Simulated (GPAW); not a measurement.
Short convergence ladders for NaBr (Fm-3m, 2 atoms in the cell)

```
NaBr
1.0
    0.00000     2.97008     2.97008
    2.97008     0.00000     2.97008
    2.97008     2.97008     0.00000
Na Br
1 1
Direct
  0.00000   0.00000   0.00000
  0.50000   0.50000   0.50000
```

Base method: PBE, GPAW PAW datasets PBE (gpaw-data 1.0.1) (plane waves; GPAW).

Base settings: mode = pw; ecut = 800 eV; xc = PBE; kpts = 5 5 5; mesh shift (steps) = 0 0 0; occupations.name = fermi-dirac; occupations.width = 0.02 eV; nbands = -8; convergence.forces = 0.001 eV/Å; convergence.bands = -6.

The count of work is k-points × plane waves × bands × iterations; it is no time. Core times come from one kind of shared machine, to one figure; runs under 30 s give none.

**The force threshold of a relaxation**

On NaBr (I4mm, 2 atoms in the cell): one atom moved by 0.15 angstrom.

In this ladder: convergence.density = 1e-05 e/electron; optimizer = LBFGS.

The mesh stays at the base's, so the ladder's end is converged at best in this setting alone.

Only quantities that move along the ladder and can be compared are tabulated.

```tsv
fmax	free energy less the last step's (meV/atom)	largest force left (eV/Å)	relaxation steps
0.2 eV/Å	6.63	0.1920	1
0.1 eV/Å	0.14	0.0265	2
0.05 eV/Å	0.14	0.0265	2
0.03 eV/Å	0.14	0.0265	2
0.02 eV/Å	0.00	0.0024	3
0.005 eV/Å	0.00	0.0024	3
0.001 eV/Å	0.00	0.0002	4
```

Coarsest fmax that holds the free energy within 0.05 meV/atom of the last step, with all finer ones: 0.02 eV/Å; the step before is off by 0.14 meV/atom.

Coarsest fmax that holds the largest force left within 0.02 eV/Å of the last step, with all finer ones: 0.02 eV/Å; the step before is off by 0.026 eV/Å.

**The size of the supercell around a displaced atom**

On NaBr (Fm-3m, 4 atoms in the cell), and larger cells.

Steps: 2 x 1 x 1 supercell, one Na atom moved by 0.02 angstrom along z; 2 x 2 x 1 supercell, one Na atom moved by 0.02 angstrom along z; and so on, with the mesh thinned in proportion.

Only quantities that move along the ladder and can be compared are tabulated.

| atoms | largest change of a force by the displacement (eV/Å) | count of work / last | core time / last (rough) |
|---|---|---|---|
| 4 | 0.0336 | 0.47 | 0.3 |
| 8 | 0.0348 | 0.75 | 0.6 |
| 16 | 0.0343 | 1.0 | 1 |

Smallest size that holds the largest change of a force by the displacement within 0.0005 eV/Å: not settled: the last two steps still differ by 0.0004 eV/Å, over half the tolerance, so the ladder does not show it.

On the base run: the starting cell has typed, rounded lattice constants, without a prior relaxation at this level. Its lattice was rescaled by up to half a per cent.
